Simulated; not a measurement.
Cost and result by functional for the adsorption energy of OH on the 1x1 (111) surface of fcc Au (the real clean face reconstructs), one in a 2x2 cell, started at the site 'hollow Au-Au-Au over Au at depth 2.4 Å', in the program (plane waves, PAW). Single points on the PBE structure, on one kind of machine; costs are rough ratios of the slab run's core time (references not counted) to the cheapest single point. r2SCAN's cost holds its higher cutoff (500 against 420 eV). Differences are taken against r2SCAN for comparison alone: no measured value is at hand, so the table doesn't rank accuracy.

Slab: 18 atoms, 7.2 Å thick at the start under the adsorbate (thin: gaps and levels are the slab's own); k 6x6x1, smearing 0.1 eV, dipole-corrected; 8 atoms held, the rest relaxed; held to the start's symmetry, so lower structures may exist; spin-polarised, no spin-orbit, no U, no dispersion correction. The starting moment vanished. At the end it is bonded to 2 Au. In PBE it is, or lies within 0.03 eV of, the lowest of the starts that converged. These notes are the PBE run's. r2SCAN: The program's check for a lower electronic state was not made. Adsorption energies are against H2O(g) − ½ H2(g). A negative adsorption energy means that the adsorbate is more stable on the surface than in its reference.

| functional | relative cost | adsorption energy (eV) | less r2SCAN (eV) |
|---|---|---|---|
| RPBE | 1 | 1.46 | 0.32 |
| r2SCAN | 2 | 1.14 | 0.00 |
| PBE (the relaxed run's value) | – | 1.28 | 0.15 |

The values span 0.32 eV, while the single points' costs differ by a factor of roughly 2. Differences are of unrounded values.

The program is a first-principles code.
